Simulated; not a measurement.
Step 6 of a relaxation of a melt-quenched model of amorphous Hf₁₀Al₁₀O₃₅. It is a model cell: composition and starting density were chosen by hand, and all elements were melted together.

```
CELL_PARAMETERS angstrom
      8.84958    -0.21491    -0.17606
     -0.21491     8.80995     0.25777
     -0.17606     0.25777     8.49213
ATOMIC_POSITIONS crystal
  Hf 0.26725 0.08224 0.38080
  Hf 0.61454 0.86543 0.54244
  Hf 0.41052 0.50251 0.44764
  Hf 0.78543 0.46028 0.50742
  Hf 0.10102 0.41464 0.20939
  Hf 0.01493 0.77962 0.42581
  Hf 0.12778 0.45479 0.76100
  Hf 0.79579 0.08707 0.25552
  Hf 0.97185 0.16170 0.58256
  Hf 0.54936 0.57631 0.79422
  Al 0.56021 0.17188 0.67746
  Al 0.45236 0.91468 0.92072
  Al 0.46233 0.21749 0.03615
  Al 0.82956 0.99181 0.89711
  Al 0.24527 0.74716 0.12939
  Al 0.13009 0.10688 0.99275
  Al 0.08716 0.85989 0.77271
  Al 0.64370 0.78843 0.15122
  Al 0.66725 0.43685 0.13014
  Al 0.89788 0.66054 0.04538
  O  0.51096 0.80349 0.76775
  O  0.68498 0.63078 0.01356
  O  0.62694 0.92253 0.30507
  O  0.71384 0.64757 0.62214
  O  0.86120 0.93969 0.47815
  O  0.30581 0.11187 0.12615
  O  0.04525 0.18354 0.33666
  O  0.66282 0.95046 0.00811
  O  0.17320 0.87044 0.27568
  O  0.30772 0.31305 0.34332
  O  0.09918 0.61657 0.03692
  O  0.93669 0.07506 0.07003
  O  0.45402 0.72514 0.46661
  O  0.25843 0.58095 0.27514
  O  0.87313 0.44644 0.12203
  O  0.14339 0.32232 0.97957
  O  0.91239 0.80776 0.88463
  O  0.85516 0.76546 0.22080
  O  0.90873 0.37109 0.69526
  O  0.14010 0.96638 0.56110
  O  0.02318 0.06114 0.80431
  O  0.16540 0.29075 0.62378
  O  0.73263 0.06820 0.71282
  O  0.45695 0.12069 0.85568
  O  0.34434 0.52486 0.69528
  O  0.23001 0.89618 0.93037
  O  0.46626 0.06370 0.52638
  O  0.61037 0.50076 0.32097
  O  0.57547 0.37416 0.63056
  O  0.63246 0.22559 0.15908
  O  0.98031 0.54061 0.40289
  O  0.07524 0.68601 0.66411
  O  0.44104 0.77406 0.08978
  O  0.78992 0.24205 0.43375
  O  0.50609 0.41279 0.97975
```

All values below come from PBE, scalar-relativistic without spin-orbit coupling (plane waves to 420 eV, PAW). Sampling: one k-point at (1/4, 1/4, 1/4); Fermi-Dirac width 0.02 eV; no spin polarisation.

What forces act on the atoms?


```json
[
 {"atom": "Hf1", "Fx": "-0.09", "Fy": "0.10", "Fz": "-0.08"},
 {"atom": "Hf2", "Fx": "0.02", "Fy": "0.05", "Fz": "0.00"},
 {"atom": "Hf3", "Fx": "0.02", "Fy": "0.08", "Fz": "-0.43"},
 {"atom": "Hf4", "Fx": "-0.22", "Fy": "0.17", "Fz": "-0.14"},
 {"atom": "Hf5", "Fx": "-0.07", "Fy": "0.07", "Fz": "0.10"},
 {"atom": "Hf6", "Fx": "0.06", "Fy": "0.00", "Fz": "0.08"},
 {"atom": "Hf7", "Fx": "-0.33", "Fy": "-0.05", "Fz": "0.06"},
 {"atom": "Hf8", "Fx": "0.03", "Fy": "-0.08", "Fz": "-0.12"},
 {"atom": "Hf9", "Fx": "0.02", "Fy": "-0.24", "Fz": "-0.01"},
 {"atom": "Hf10", "Fx": "0.41", "Fy": "0.13", "Fz": "0.07"},
 {"atom": "Al11", "Fx": "-0.07", "Fy": "-0.03", "Fz": "0.18"},
 {"atom": "Al12", "Fx": "-0.04", "Fy": "0.02", "Fz": "0.17"},
 {"atom": "Al13", "Fx": "0.00", "Fy": "0.07", "Fz": "-0.03"},
 {"atom": "Al14", "Fx": "0.21", "Fy": "-0.13", "Fz": "0.03"},
 {"atom": "Al15", "Fx": "-0.04", "Fy": "0.09", "Fz": "-0.04"},
 {"atom": "Al16", "Fx": "-0.14", "Fy": "0.00", "Fz": "0.02"},
 {"atom": "Al17", "Fx": "0.05", "Fy": "-0.05", "Fz": "-0.08"},
 {"atom": "Al18", "Fx": "-0.02", "Fy": "0.04", "Fz": "0.01"},
 {"atom": "Al19", "Fx": "-0.05", "Fy": "0.01", "Fz": "0.13"},
 {"atom": "Al20", "Fx": "-0.04", "Fy": "-0.07", "Fz": "0.02"},
 {"atom": "O21", "Fx": "-0.08", "Fy": "-0.09", "Fz": "-0.02"},
 {"atom": "O22", "Fx": "0.06", "Fy": "0.02", "Fz": "-0.02"},
 {"atom": "O23", "Fx": "0.02", "Fy": "0.10", "Fz": "-0.02"},
 {"atom": "O24", "Fx": "-0.11", "Fy": "-0.02", "Fz": "0.09"},
 {"atom": "O25", "Fx": "0.02", "Fy": "-0.03", "Fz": "-0.02"},
 {"atom": "O26", "Fx": "0.03", "Fy": "0.00", "Fz": "0.07"},
 {"atom": "O27", "Fx": "-0.01", "Fy": "-0.02", "Fz": "-0.03"},
 {"atom": "O28", "Fx": "-0.10", "Fy": "-0.09", "Fz": "0.04"},
 {"atom": "O29", "Fx": "0.01", "Fy": "-0.03", "Fz": "0.02"},
 {"atom": "O30", "Fx": "-0.02", "Fy": "0.00", "Fz": "-0.03"},
 {"atom": "O31", "Fx": "0.04", "Fy": "0.13", "Fz": "0.05"},
 {"atom": "O32", "Fx": "-0.01", "Fy": "0.03", "Fz": "0.06"},
 {"atom": "O33", "Fx": "0.01", "Fy": "-0.21", "Fz": "-0.06"},
 {"atom": "O34", "Fx": "-0.04", "Fy": "0.00", "Fz": "0.10"},
 {"atom": "O35", "Fx": "0.10", "Fy": "0.02", "Fz": "-0.02"},
 {"atom": "O36", "Fx": "0.03", "Fy": "0.00", "Fz": "-0.11"},
 {"atom": "O37", "Fx": "-0.02", "Fy": "0.03", "Fz": "-0.01"},
 {"atom": "O38", "Fx": "-0.04", "Fy": "0.01", "Fz": "-0.14"},
 {"atom": "O39", "Fx": "0.08", "Fy": "0.01", "Fz": "0.07"},
 {"atom": "O40", "Fx": "-0.01", "Fy": "-0.03", "Fz": "0.04"},
 {"atom": "O41", "Fx": "-0.09", "Fy": "0.06", "Fz": "0.08"},
 {"atom": "O42", "Fx": "0.08", "Fy": "-0.04", "Fz": "-0.01"},
 {"atom": "O43", "Fx": "-0.07", "Fy": "0.12", "Fz": "0.02"},
 {"atom": "O44", "Fx": "0.10", "Fy": "-0.04", "Fz": "-0.06"},
 {"atom": "O45", "Fx": "-0.13", "Fy": "0.09", "Fz": "0.12"},
 {"atom": "O46", "Fx": "0.08", "Fy": "-0.02", "Fz": "0.04"},
 {"atom": "O47", "Fx": "0.03", "Fy": "-0.05", "Fz": "-0.03"},
 {"atom": "O48", "Fx": "0.19", "Fy": "-0.02", "Fz": "0.00"},
 {"atom": "O49", "Fx": "0.04", "Fy": "-0.04", "Fz": "0.10"},
 {"atom": "O50", "Fx": "0.08", "Fy": "0.07", "Fz": "-0.10"},
 {"atom": "O51", "Fx": "0.01", "Fy": "-0.04", "Fz": "0.02"},
 {"atom": "O52", "Fx": "0.11", "Fy": "-0.08", "Fz": "-0.03"},
 {"atom": "O53", "Fx": "0.05", "Fy": "-0.01", "Fz": "-0.05"},
 {"atom": "O54", "Fx": "-0.01", "Fy": "0.01", "Fz": "0.05"},
 {"atom": "O55", "Fx": "-0.13", "Fy": "-0.02", "Fz": "-0.11"}
]
```
(forces in eV/Å)
